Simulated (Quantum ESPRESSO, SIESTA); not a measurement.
A SIESTA input for a self-consistent single point of Lu (P-1, 2 atoms in the cell) (DFT, GGA PBE, numerical atomic orbitals DZP, PseudoDojo PBE standard norm-conserving potentials (rewritten from UPF to PSML)):

```
# files in the folder: Lu.psml (PseudoDojo PBE standard)
SystemName  Lu
SystemLabel siesta

NumberOfAtoms                2
NumberOfSpecies              1
%block ChemicalSpeciesLabel
  1 71 Lu
%endblock ChemicalSpeciesLabel
LatticeConstant              1.0 Bohr
%block LatticeVectors
     3.307020718   -5.727928069    0.000000000
     3.307020718    5.727928069    0.000000000
     0.000000000    0.000000000   10.487979992
%endblock LatticeVectors
AtomicCoordinatesFormat      Bohr
%block AtomicCoordinatesAndAtomicSpecies
     3.258596014    1.897989061    2.656269717  1
     3.355445422   -1.897989061    7.831710275  1
%endblock AtomicCoordinatesAndAtomicSpecies

XC.functional                GGA
XC.authors                   PBE
PAO.BasisSize                DZP
PAO.EnergyShift              0.005 Ry
MeshCutoff                   350 Ry
%block kgrid.MonkhorstPack
   10   0   0  0.0
    0  10   0  0.0
    0   0   6  0.0
%endblock kgrid.MonkhorstPack
OccupationFunction           MP
OccupationMPOrder            0
ElectronicTemperature        2320.9 K

MaxSCFIterations             150
SCF.Mixer.Method             Pulay
SCF.Mixer.Weight             0.1
SCF.Mixer.History            8
SCF.DM.Tolerance             1.0E-04
Diag.ParallelOverK           true
WriteForces                  true
```

Q: Give the Quantum ESPRESSO input for the same structure, mesh, smearing and functional.

A: One input that does it (others would too):

```fortran
&CONTROL
 calculation = 'scf',
 prefix = 'scf',
 outdir = './tmp/',
 pseudo_dir = './',
 tprnfor = .true.,
 tstress = .true.,
/
&SYSTEM
 ibrav = 0,
 celldm(1) = 6.6140415782,
 nat = 2,
 ntyp = 1,
 ecutwfc = 50,
 ecutrho = 400,
 occupations = 'smearing',
 smearing = 'gaussian',
 degauss = 0.0147,
/
&ELECTRONS
 conv_thr = 1e-10,
/
ATOMIC_SPECIES
Lu   174.9668  Lu.pbe-spdn-kjpaw_psl.1.0.0.UPF
ATOMIC_POSITIONS {angstrom}
Lu    1.7243747500    1.0043725578    1.4056374000
Lu    1.7756252500   -1.0043725578    4.1443626000
K_POINTS {automatic}
10 10 6  0 0 0
CELL_PARAMETERS {alat}
   0.4999999893    -0.8660254100     0.0000000000
   0.4999999893     0.8660254100     0.0000000000
   0.0000000000     0.0000000000     1.5857142517
```

Basis, cutoffs, solver keys and any potentials are the target program's own. This input uses DFT, PBE, plane waves, PSlibrary PAW (PBE) pseudopotentials.

The starting cell has typed, rounded lattice constants, without a prior relaxation at this level. For this run, on top of that: atoms moved at random.
